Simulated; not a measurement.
Functionals compared on CO on the 1x1 (100) surface of rock-salt MgO (cut with top plane Mg + O), one in a 2x2 cell, started at the site 'bridge Mg-O (span 2.1 Å)', in the program (plane waves, PAW). The structure was relaxed with PBE; the other rows are single points on it, each with its references at the same level. Cutoff 420 eV (500 eV for r2SCAN). All four functionals used the mesh 3x3x1.

Host crystal: rock-salt MgO, with a band gap (PBE, scalar-relativistic without spin-orbit coupling).

Slab: 34 atoms, 6.4 Å thick at the start under the adsorbate (thin: gaps and levels are the slab's own); k 3x3x1, smearing 0.01 eV, dipole-corrected; 16 atoms held, the rest relaxed; symmetry of the start imposed; no spin, no spin-orbit, no U, no dispersion correction. At the end it is bonded to Mg. In PBE it is, or lies within 0.03 eV of, the lowest of the starts that converged. These notes are the PBE run's. Adsorption energies are against CO(g). A negative adsorption energy means that the adsorbate is more stable on the surface than in its reference.

| functional | adsorption energy (eV) | rough cost of the single point |
|---|---|---|
| PBE | -0.16 | – |
| RPBE | -0.02 | very roughly 90 core-seconds |
| r2SCAN | … | roughly 2.6 core-minutes |
| HSE06 | -0.13 | very roughly 40 core-minutes |

Q: Some entries are withheld; supply them.

A: 
- r2SCAN, adsorption energy (eV): -0.23

The program is an electronic-structure code.
